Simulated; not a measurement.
Unnamed-code run on BiOF (P4mm, 6 atoms in the cell): self-consistent single point.

Method of the run: LDA (PW92), default PAW files made with PBE (plane waves; the unnamed code).

The change in words: 1 x 1 x 1 supercell, one F atom moved by 0.02 angstrom along z; scf.occupations.method: fixed → fermi_dirac; scf.occupations.width: default → 0.05 eV. Reference geometry:
```
BiOF
1.0
    3.75468     0.00000     0.00000
    0.00000     3.75468     0.00000
    0.00000     0.00000     6.21254
Bi O F
2 2 2
Direct
  0.00000   0.50000   0.79044
  0.50000   0.00000   0.20956
  0.00000   0.00000   0.00000
  0.50000   0.50000   0.00000
  0.50000   0.00000   0.65019
  0.00000   0.50000   0.34981
```

Reference input (self-consistent single point, DFT, LDA (PW92), plane waves, default PAW files made with PBE): basis.ecutwfc = 420 eV; kpoints.mp_grid.grid = 7 7 4; hamiltonian.xc = lda; hamiltonian.pseudopotentials = {kind: paw} (the program's default PAW files); scf.occupations.method = fixed. This run's input differs from it in these lines:

Unnamed-code input:
```diff
@@ -11,3 +11,3 @@
     - { symbol: F, position_ang: [1.877340, 0.000000, 4.039330] }
-    - { symbol: F, position_ang: [0.000000, 1.877340, 2.173208] }
+    - { symbol: F, position_ang: [0.000000, 1.877340, 2.193206] }
 basis:
@@ -23,3 +23,4 @@
   occupations:
-    method: fixed
+    method: fermi_dirac
+    width: 0.05
 output:
```

Log, with long lists cut:

```
SCF iter   1: F=—  HF=-26870.195635 eV  |F-HF|=—  |Δ(HF+E_count)|=         —  Δρ=2.03e-2  dr2=3.06e-1  ethr=1.77e-3  ⟨swp⟩=6.7  Hψ=4430  notcnv=0
all-band conjugate gradients solve this SCF's bands
preconditioner: auto → Resta (q_TF=auto, 2.532 Å⁻¹)
SCF iter   2: F=—  HF=-26870.124273 eV  |F-HF|=—  |Δ(HF+E_count)|=   7.14e-2  Δρ=6.66e-3  dr2=1.68e-2  ethr=5.46e-4  ⟨swp⟩=2.0  Hψ=1815  notcnv=0  defer=51
   [... lines left out ...]
SCF iter   5: F=—  HF=-26870.118910 eV  |F-HF|=—  |Δ(HF+E_count)|=   5.53e-5  Δρ=2.37e-4  dr2=3.98e-5  ethr=5.74e-7  ⟨swp⟩=2.0  Hψ=1316  notcnv=0  defer=51
SCF iter   6: F=—  HF=-26870.118906 eV  |F-HF|=—  |Δ(HF+E_count)|=   3.29e-6  Δρ=4.50e-5  dr2=1.70e-6  ethr=7.11e-8  ⟨swp⟩=2.2  Hψ=1376  notcnv=0  defer=51
SCF iter   7: F=—  HF=-26870.118907 eV  |F-HF|=—  |Δ(HF+E_count)|=   7.45e-7  Δρ=1.59e-5  dr2=2.14e-7  ethr=3.04e-9  ⟨swp⟩=2.0  Hψ=1165  notcnv=0  defer=51
SCF iter   8: F=-26870.118907 eV  HF=-26870.118907 eV  |F-HF|=2.65e-8  |Δ(HF+E_count)|=   4.22e-8  Δρ=7.51e-6  dr2=3.36e-8  ethr=1.79e-10  ⟨swp⟩=9.8  Hψ=4306  notcnv=0
SCF 1 converged in 8 iterations: F = -26870.118907 eV  dr2 = 3.36e-8
Free energy (F): -26870.118907 eV
Internal energy: -26870.118907 eV  (E = F + TS)
E sigma→0 (E₀):  -26870.118907 eV
Fermi energy:    9.962076 eV
--- Forces (eV/Å), atoms counted from 1 ---
  atom   1  Bi     0.00000000     0.00000000     0.29422704
  atom   2  Bi    -0.00000000     0.00000000    -0.32346458
  atom   3  O     -0.00000000     0.00000000     0.03698309
  atom   4  O      0.00000000     0.00000000     0.03698309
  atom   5  F      0.00000000     0.00000000     0.02637451
  atom   6  F     -0.00000000     0.00000000    -0.07109301
--- Stress (GPa, compression-positive) ---
       -5.922472       0.000000       0.000000
        0.000000      -5.922472       0.000000
        0.000000       0.000000      -6.247039
  P = ⅓ Tr σ = -6.0307 GPa (-60.307 kbar)
  The stress holds the Pulay correction. Without it, at fixed plane waves, as pw.x and ABINIT print it: P = -6.8463 GPa
```

The run converged in 8 iterations. Against the reference run the free energy stays essentially unchanged (within 1 meV/atom), the pressure hardly changes (-6.06 to -6.03 GPa), the largest force moves little (0.333 to 0.323 eV/Å) and the gap on the mesh goes from 3.083 to 3.094 eV.

The starting cell comes from a database of computed structures (which also holds hypothetical and non-ambient phases and stackings), without a prior relaxation at this level. Its lattice was rescaled by up to half a per cent. For this run, on top of that: 1 x 1 x 1 supercell, one F atom moved by 0.02 angstrom along z. Spin-orbit coupling is off. With a pressure of about -6 GPa the cell is away from its equilibrium volume at this level. The unnamed code's pressure includes its estimate of the finite-basis (Pulay) stress. Without the estimate this run gives -6.85 GPa.
